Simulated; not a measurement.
Checking a run of the program on a (111) slab of AlNi3 (cut from a parent of space group no. 221; 16 atoms in the cell). The aim is a self-consistent single point with DFT, PBE, plane waves, PAW files.

Input:

Input:
```yaml
# AlNi3
crystal:
  lattice:
    - [4.940992, 0.000000, 0.000000]
    - [2.470496, 4.279024, 0.000000]
    - [0.000000, 0.000000, 16.102100]
  atoms:
    - { symbol: Al, position: [0.833333, 0.833333, 0.310519] }
    - { symbol: Al, position: [0.500000, 0.500000, 0.436837] }
    - { symbol: Al, position: [0.166667, 0.166667, 0.563156] }
    - { symbol: Al, position: [0.833333, 0.833333, 0.689481] }
    - { symbol: Ni, position: [0.333333, 0.333333, 0.310519], spin: 2.0 }
    - { symbol: Ni, position: [0.833333, 0.333333, 0.310519], spin: 2.0 }
    - { symbol: Ni, position: [0.333333, 0.833333, 0.310519], spin: 2.0 }
    - { symbol: Ni, position: [0.000000, 0.000000, 0.436837], spin: 2.0 }
    - { symbol: Ni, position: [0.500000, 0.000000, 0.436837], spin: 2.0 }
    - { symbol: Ni, position: [0.000000, 0.500000, 0.436837], spin: 2.0 }
    - { symbol: Ni, position: [0.666667, 0.666667, 0.563156], spin: 2.0 }
    - { symbol: Ni, position: [0.166667, 0.666667, 0.563156], spin: 2.0 }
    - { symbol: Ni, position: [0.666667, 0.166667, 0.563156], spin: 2.0 }
    - { symbol: Ni, position: [0.333333, 0.333333, 0.689481], spin: 2.0 }
    - { symbol: Ni, position: [0.833333, 0.333333, 0.689481], spin: 2.0 }
    - { symbol: Ni, position: [0.333333, 0.833333, 0.689481], spin: 2.0 }
basis:
  ecutwfc: 40
kpoints:
  mp_grid: { grid: [6, 6, 1] }
hamiltonian:
  xc: pbe
  pseudopotentials: { paw: { folder: ./paw }, kind: paw }
magnetization:
  spin_polarized: true
efield:
  axis: 3
  dipole_correction: true
scf:
  occupations: { method: fermi_dirac, width: 0.1 }
output:
  forces: true
  eigenvalues: true
```

The program printed (abridged):

```
   [... lines left out ...]
WARN basis.ecutwfc = 40 eV is below the records' recommended cutoff, and the density's cutoff is lower with it unless basis.ecutrho_ratio is high enough to …
WARN dft: RAYON_NUM_THREADS=1 ignored (pool sized by the plan → 1); use --threads N
Pseudopotentials: kind: paw
Pseudopotential: Al, paw, valence charge 3
Pseudopotential: Ni, paw, valence charge 18
Crystal: 16 atoms, lattice volume = 340.441 Å³
Basis set: ecut = 40 eV, 215 PW (Γ), exchange–correlation on 24×24×72 points (8 copies of the dense FFT grid, shifted against one another)
Bands: 152, of which v1, the nominal top of the filled ones, is band 114 counted from 1 (113 counted from 0)
Symmetry: 6 space group operations
k-points: 7 of 36 (time reversal used)
Initial density: superposition of atomic densities (neutral atoms: chi_scale 0, normalization atom)
Starting moments: Σ|m| = 24 μB on 12 of 16 sites
Initial wavefunctions: pseudopotential atomic-orbital guess
Eigensolver: davidson
Functional: x = pbe(κ = 0.804, μ = 0.2195149727645171), c = pbe(β = 0.06672455060314922)
SCF iter   1: F=—  HF=-64394.845465 eV  |F-HF|=—  |Δ(HF+E_count)|=         —  Δρ=1.45e0 (↑1.45e0 ↓1.12e0)  dr2=2.78e4  dr2_m=8.73e1  M=-0.945 μB ∫|m|=1.146 μB  β_m=0.30  ethr=3.10e-3  p=0.000 e·Å  D=9.32e-5 V/Å  ΔV_dip=-0.00 eV  dr2_dipole=8.31e-5  [...]
Mixer restart at iter 1: flushing history
all-band conjugate gradients solve this SCF's bands
   [... lines left out ...]
WARN: efield: at this solve's end the planar-averaged density reaches 6.22e-2 e/Å³ inside the ramp window [0.8879, 0.1121] (bound 1e-5 e/Å³) …
SCF 1 converged in 14 iterations: F = -45666.639382 eV  dr2 = 8.19e-10
WARN: the starting moments were not kept: the SCF closed with an absolute magnetisation of 1.5e-7 μB, where they sum to 24 μB in size (12 sites) …
   [... lines left out ...]
Absolute magnetization: 0.0000 μB (∫|ρ↑−ρ↓|, with the PAW one-centre terms)
Free energy (F): -45666.639382 eV
Fermi energy:    109.399761 eV
Levels:          The Fermi level and band energies are counted from a zero that moves with the ramp; work functions are not
   [... lines left out ...]
  atom  11  Ni     4.78862490     2.76471388   545.01519918
  atom  12  Ni    -4.78862490     2.76471388   545.01519918
  atom  13  Ni     0.00000000    -5.52942775   545.01519918
  atom  14  Ni  -152.85315149   -88.24980816  1580.52384544
  atom  15  Ni   152.85315149   -88.24980816  1580.52384544
  atom  16  Ni     0.00000000   176.49961632  1580.52384544
```

### Question
Is this run sound? If not, what is wrong?

### Answer
The run is not sound. The fault is this: a cutoff meant in Ry typed as a bare number, read as eV. A bare number is read in the key's own unit, and eV, Ry (13.6 eV) and Ha (27.2 eV) lie far apart, so the setting ends up far from the one that was meant. To fix it, convert the value to the unit that the key expects. The run converged in 14 iterations without an error; against the sound input the free energy goes up by 1660 eV/atom, the largest force goes from 0.530 to 1591 eV/Å and the size of the net moment goes from 0.11 to 0.00 μB/atom.

The sound input it was made from differs as follows (other fixes are possible):
```diff
-basis:
-  ecutwfc: 40
```

With that input, the run converged in 18 iterations: free energy E − TS (on the zero of these files) -72228.6634 eV; Fermi level (on the code's own zero) 6.11 eV; largest force (vector length) 0.530 eV/Å; size of the cell's spin moment 1.77 μB (DFT, PBE, plane waves, PAW files).

On the sound input: the starting cell comes from a database of computed structures (which also holds hypothetical and non-ambient phases and stackings), without a prior relaxation at this level. The slab is cut from that crystal, and its faces are unrelaxed. Its lattice was rescaled in the plane by a random factor within 2.5 % of one. The moments shrank to a small part of their start, a low-spin state that need not be the lowest. The program warned that a starting moment was not kept.

These are the values that this program gave, and no reference: magnetic slabs can end in a higher state.
